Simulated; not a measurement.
A periodic model of amorphous Ga24O37Be:

```
BeGa24O37
1.0
    9.61347     0.14312    -0.03332
    0.14312     8.87476     0.10936
   -0.03332     0.10936     8.95520
Ga O Be
24 37 1
Direct
  0.13404   0.01997   0.61383
  0.05167   0.26886   0.98698
  0.86949   0.75689   0.70651
  0.96365   0.64551   0.04751
  0.77646   0.44624   0.14608
  0.38124   0.75947   0.27299
  0.60245   0.78596   0.49047
  0.71458   0.30393   0.49481
  0.09870   0.85838   0.23062
  0.86478   0.99257   0.42850
  0.12466   0.19840   0.35970
  0.64038   0.32325   0.82149
  0.47021   0.09594   0.43728
  0.26036   0.84922   0.91970
  0.57539   0.15481   0.08447
  0.43451   0.58994   0.94551
  0.56600   0.94927   0.79570
  0.45036   0.48755   0.59100
  0.31687   0.32963   0.17216
  0.85616   0.98262   0.96390
  0.12765   0.53719   0.75640
  0.16131   0.57331   0.43091
  0.65199   0.79693   0.16977
  0.86601   0.62273   0.41999
  0.19898   0.00015   0.79908
  0.51537   0.90140   0.31466
  0.75723   0.89354   0.81103
  0.54481   0.14201   0.87245
  0.53600   0.95514   0.59278
  0.26819   0.08415   0.46626
  0.71584   0.12148   0.40652
  0.68696   0.31660   0.03048
  0.52212   0.29564   0.53946
  0.96238   0.42857   0.08560
  0.46358   0.19727   0.24362
  0.00773   0.03340   0.29752
  0.92520   0.15294   0.88520
  0.99650   0.85684   0.03968
  0.08376   0.34053   0.79489
  0.21536   0.39245   0.33928
  0.00739   0.56331   0.55317
  0.48797   0.62949   0.44324
  0.01303   0.65898   0.26377
  0.97088   0.89134   0.58252
  0.17060   0.19821   0.13690
  0.45345   0.80871   0.87808
  0.26584   0.52760   0.61224
  0.53964   0.50240   0.77958
  0.01190   0.18729   0.55160
  0.77218   0.81008   0.35140
  0.76687   0.64777   0.07977
  0.73972   0.66328   0.59249
  0.50098   0.65957   0.13852
  0.39581   0.39390   0.00673
  0.70008   0.98731   0.09218
  0.23579   0.63832   0.90817
  0.77585   0.44740   0.35325
  0.78880   0.31562   0.68641
  0.96835   0.63648   0.83710
  0.22358   0.76760   0.39115
  0.26628   0.87190   0.12549
  0.95268   0.25652   0.71534
```

Methods: PBE, scalar-relativistic without spin-orbit coupling; r2SCAN, scalar-relativistic without spin-orbit coupling; HSE06, scalar-relativistic without spin-orbit coupling. Neutral PBE cell, which sets geometry, pressure and energy: sampling: a 2×2×2 Γ-centred mesh; Fermi-Dirac width 0.02 eV; no spin polarisation. Exact exchange is cut at the faces of this 9 Å cell, which leaves hybrid gaps a finite-size error.

Preparation: random packing, a CHGNet melt and quench, and a DFT relaxation. O atoms were pushed apart during the dynamics, to hinder bonds among them. The hot cell started wider than the set density and was brought back towards it in steps. It is the lowest in DFT energy of 2 quenches. It is a model cell: composition and starting density were chosen by hand, and all elements were melted together. No dispersion term was used. The simulated quench is rapid and tends to freeze in more defects than a deposited or slowly cooled glass has. One small periodic cell is one sample of the glass; other quenches scatter about these values. The volume was held where the preparation left it and the shape relaxed.

Q: Give the pressure and the spacing of the highest filled and lowest empty levels.

A: 
- Pressure on a 2×2×2 Γ-centred mesh: 3.42 GPa
- Largest force and stress component on that mesh (the relaxation ran on the zone centre alone): 0.08 eV/Å and 3.6 GPa
- Level gap on a 2×2×2 Γ-centred mesh (PBE): 1.87 eV
- Level gap at the zone centre (PBE): 1.92 eV
- Level gap at the zone centre (r2SCAN): 2.43 eV
- Level gap at the zone centre (HSE06): 3.59 eV
- Distance between the nearest levels spread over more than a fifth of the atoms or a third of the atoms of their main element (six at least) (PBE, zone centre): 2.11 eV

Q: At PBE and the zone centre, how localised are the states just below and above the Fermi level (participation number: the atoms over which a state spreads)?

A: The highest filled state is spread over 4.7 atoms' worth, largest on O54, with weights by element (charge in smoothed Voronoi cells) O 0.95, Ga 0.05, Be 0.00. The lowest empty state is spread over 57.6 atoms' worth, largest on Ga13, with weights by element (charge in smoothed Voronoi cells) O 0.54, Ga 0.45, Be 0.01.

At PBE the levels at the filled edge of the gap are localised (band-tail or defect states).

Bonds are counted up to Ga-Ga 2.68 Å, Ga-O 2.28 Å, Ga-Be 2.40 Å, O-O 1.58 Å, O-Be 1.94 Å, Be-Be 2.11 Å. Two cations that share two anions don't count as bonded, nor two that share one unless they lie closer than Ga-Ga 2.61 Å, Ga-Be 2.33 Å, Be-Be 2.05 Å.

Added carriers, by PBE, scalar-relativistic without spin-orbit coupling run with an electronic-structure code on the zone centre alone. Charged cells keep the cell fixed and stand in a uniform background, with no image correction, at a width of 0.01 eV; where the count is odd the moment is locked at 1 μB, unless the neutral cell bore moments. Each starts from the undistorted neutral geometry alone. PBE's self-interaction favours spread-out carriers, so it can miss traps that a hybrid finds.

Q: What happens at PBE when the cell takes an extra electron and the atoms relax?

A: Relaxation lowers the charged cell by 0.02 eV. The largest moves are O54 0.03 Å, O60 0.03 Å, O36 0.02 Å, O48 0.02 Å. The level that holds the added charge spreads over 57.5 atoms' worth, most on Ga11 (weight 0.03): a carrier spread over the cell. No bond crosses its cut-off with a change of over 0.15 Å (metal-metal contacts aside). Made neutral again at that geometry, the cell lies +0.02 eV from the neutral start.

Q: What happens at PBE when the cell takes a hole and the atoms relax?

A: Relaxation lowers the charged cell by 0.10 eV. The largest moves are O53 0.10 Å, O56 0.10 Å, O54 0.10 Å, Ga16 0.08 Å. The level that was emptied spreads over 9.2 atoms' worth, most on O53 (weight 0.19): a partly localised carrier. No bond crosses its cut-off with a change of over 0.15 Å (metal-metal contacts aside). Made neutral again at that geometry, the cell lies +0.18 eV from the neutral start.
